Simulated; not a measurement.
Pressure series in Ga2O3

Start from Ga2O3 (space group C2/m, No. 12).

```
Ga2O3
1.0
    6.22762    -1.54173     0.00000
    6.22762     1.54173     0.00000
   -1.39233     0.00000     5.71032
Ga O
4 6
Direct
  0.08991   0.08991   0.79470
  0.91009   0.91009   0.20530
  0.65850   0.65850   0.31416
  0.34150   0.34150   0.68584
  0.16349   0.16349   0.10919
  0.83651   0.83651   0.89081
  0.17371   0.17371   0.56436
  0.82629   0.82629   0.43564
  0.49603   0.49603   0.25671
  0.50397   0.50397   0.74329
```

This is the beta phase. Cell and atoms are relaxed at each pressure. Between 15 and 22.5 GPa the structure changes abruptly at both levels while keeping the space group C2/m: in r2SCAN the long axis of the conventional cell drops from 11.81 to 10.69 Å. The rows at 22.5 and 30 GPa are therefore of a different, denser structure, not of smoothly compressed beta-Ga2O3.

Levels (PAW): PBE (420 eV, no spin-orbit coupling); r2SCAN (500 eV, no spin-orbit coupling).

The base cell above is that of PBE; each level relaxes its own structures.

```
case               band gap, PBE  band gap, r2SCAN
-----------------  -------------  ----------------
pressure −2 GPa          1.91 eV           2.93 eV
pressure −1 GPa          1.96 eV           2.98 eV
pressure 0.9 GPa         2.05 eV           3.06 eV
pressure 2.1 GPa         2.11 eV           3.11 eV
pressure 4.5 GPa         2.22 eV           3.22 eV
pressure 9 GPa           2.41 eV                 …
pressure 15 GPa          2.65 eV                 …
pressure 22.5 GPa        2.84 eV                 …
pressure 30 GPa          3.03 eV                 …
```

Some entries are withheld; estimate them.


- pressure 9 GPa, band gap, r2SCAN: 3.40 eV
- pressure 15 GPa, band gap, r2SCAN: 3.63 eV
- pressure 22.5 GPa, band gap, r2SCAN: 3.89 eV
- pressure 30 GPa, band gap, r2SCAN: 4.08 eV

PBE lies below r2SCAN in every row, by 0.98 eV to 1.06 eV. They put the cases in the same order.

Load acts through the strain it causes; cell and atoms are relaxed under it. No phonon test of stability was made. No other starting structures were tried under pressure.
